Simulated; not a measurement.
A 94-atom cell of Hf vacancy + O vacancy in monoclinic HfO2, charge −2, off equilibrium (a step of a relaxation). All values below come from PBE, PAW (plane waves to 420 eV). 2×2×2 shifted k-points, no spin polarisation. The relaxation began from host sites, with small random moves.

```
94
Lattice="10.323 0.000 0.003 0.000 10.424 0.000 -1.800 0.000 10.552" Properties=species:S:1:pos:R:3 pbc="T T T"
Hf     0.783     2.376     3.744
Hf     3.486     2.827     1.481
Hf     3.020     4.989     4.185
O     -0.413     0.894     4.485
O      0.044     1.731     1.895
O      1.444     3.869     5.161
O      1.891     3.939     2.521
O      2.349     1.306     2.800
O      2.801     1.394     0.142
O      4.234     3.503     3.446
O      4.680     4.318     0.810
Hf     0.327     0.226     6.378
Hf    -0.073     2.340     9.014
Hf     2.570     2.824     6.813
Hf     2.124     4.988     9.463
O     -0.920     1.685     7.106
O      0.588     3.896    10.404
O      0.993     3.951     7.785
O      1.429     1.308     8.037
O      1.923     1.343     5.392
O      3.337     3.502     8.715
O      3.773     4.312     6.080
Hf     1.244     5.437     1.102
Hf     0.786     7.601     3.732
Hf     3.481     8.036     1.545
Hf     3.023    10.208     4.174
O     -0.422     6.112     4.474
O      0.028     6.931     1.843
O      1.436     9.081     5.162
O      1.837     9.183     2.532
O      2.369     6.476     2.754
O      2.817     6.545     0.125
O      4.220     8.714     3.440
O      4.678     9.524     0.794
Hf     0.330     5.430     6.372
Hf    -0.085     7.585     8.963
Hf     2.575     8.045     6.824
Hf     2.103    10.255     9.464
O     -1.325     6.104     9.758
O     -0.865     6.919     7.122
O      0.540     9.112    10.483
O      0.971     9.122     7.835
O      1.477     6.485     8.037
O      1.924     6.556     5.409
O      3.321     8.716     8.713
O      3.780     9.522     6.079
Hf     6.395     0.223     1.110
Hf     5.938     2.382     3.742
Hf     8.595     2.858     1.573
Hf     8.183     4.994     4.174
O      4.753     0.895     4.479
O      5.203     1.712     1.838
O      6.607     3.876     5.160
O      7.053     3.955     2.520
O      7.542     1.269     2.763
O      7.972     1.310     0.076
O      9.395     3.506     3.437
O      9.846     4.314     0.797
Hf     5.502     0.231     6.379
Hf     5.045     2.378     9.009
Hf     7.736     2.821     6.816
Hf     7.288     4.982     9.450
O      3.836     0.894     9.758
O      4.293     1.705     7.122
O      5.697     3.880    10.431
O      6.143     3.951     7.795
O      6.617     1.268     7.983
O      7.084     1.344     5.394
O      8.458     3.488     8.668
O      8.942     4.319     6.070
Hf     6.391     5.429     1.101
Hf     5.949     7.588     3.734
Hf     8.629     8.038     1.540
Hf     8.181    10.206     4.182
O      4.748     6.102     4.471
O      5.191     6.930     1.847
O      6.603     9.092     5.152
O      7.058     9.157     2.512
O      7.530     6.483     2.757
O      7.981     6.553     0.117
O      9.394     8.719     3.437
O      9.815     9.533     0.857
Hf     5.498     5.444     6.379
Hf     5.040     7.598     9.020
Hf     7.731     8.035     6.816
Hf     7.280    10.251     9.487
O      3.844     6.113     9.750
O      4.294     6.918     7.111
O      5.708     9.078    10.432
O      6.144     9.155     7.789
O      6.634     6.468     8.041
O      7.076     6.554     5.397
O      8.537     8.675     8.728
O      8.933     9.525     6.079
```

Q: Which atoms (counted from 1) feel the largest forces, and how much energy is released by the end of this relaxation?

A: 
| atom | Fx | Fy | Fz | size (eV/Å) |
|---|---|---|---|---|
| Hf86 | -0.54 | -3.88 | 3.18 | 5.05 |
| Hf25 | -3.27 | 2.70 | -0.04 | 4.24 |
| Hf49 | 3.57 | -2.06 | 0.49 | 4.15 |
| Hf1 | 0.89 | -1.95 | -3.43 | 4.05 |
| Hf26 | -2.32 | 0.30 | -3.14 | 3.92 |
| Hf2 | -2.36 | -2.23 | 1.82 | 3.72 |
Relaxation lowers the energy by 5.27 eV.
